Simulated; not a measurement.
**F on the (0001) surface of corundum (every outer O closed by H; a constructed slab, bottom: 3 O), one in a cell of 20 Å², started at the site 'hollow H-H-H over O at depth 7.4 Å'**

Host crystal: corundum, with a band gap (PBE, scalar-relativistic without spin-orbit coupling).

Calculation: r2SCAN, at the PBE geometry and the start's symmetry (plane waves to 500 eV, PAW).

Model: 25-atom slab, 8.3 Å thick at the start with caps and adatoms under the adsorbate (thin: gaps and levels are the slab's own), 5x5x1 mesh, Fermi-Dirac 0.01 eV, dipole correction, single point; no symmetry held, on the structure that PBE left; spin-polarised, ending with about 1.0 μB a cell; orders that need a larger cell were not tried, no spin-orbit, no U, no dispersion correction. The program's check for a lower electronic state was not made. At the end F is bonded only to an H taken from the surface (0.97 Å); the HF stays hydrogen-bonded to the surface (next H at 1.77 Å and nearest O at 2.54 Å from F), and the moment sits mainly on the O that lost its H. In PBE it is, or lies within 0.03 eV of, the lowest of the starts that converged; the order may differ at this level.

```json
{
 "energy of the end state, in which the adsorbate took H from the surface and stays as hydrogen-bonded HF, against ½ F2(g) at the same level": "-0.56 eV",
 "gap_of_the_slab_on_its_k_mesh": "1.14 eV",
 "highest_filled_level_below_the_top_vacuum_level": "9.43 eV",
 "change_of_the_step_from_the_bottom_to_the_top_vacuum_level_against_the_clean_slab": "3.62 eV",
 "height of the binding atom over the mean of the host atoms within 0.3 Å of the top one, not counting the H taken into HF": "1.316 Å",
 "magnetic_moment_of_the_cell": "1.00 μB",
 "caution": "the clean host was not checked against rearrangement in a larger or rattled cell",
 "cost": "about 6 core-minutes (a rough figure)"
}
```

A negative adsorption energy means that the adsorbate is more stable on the surface than in its reference.
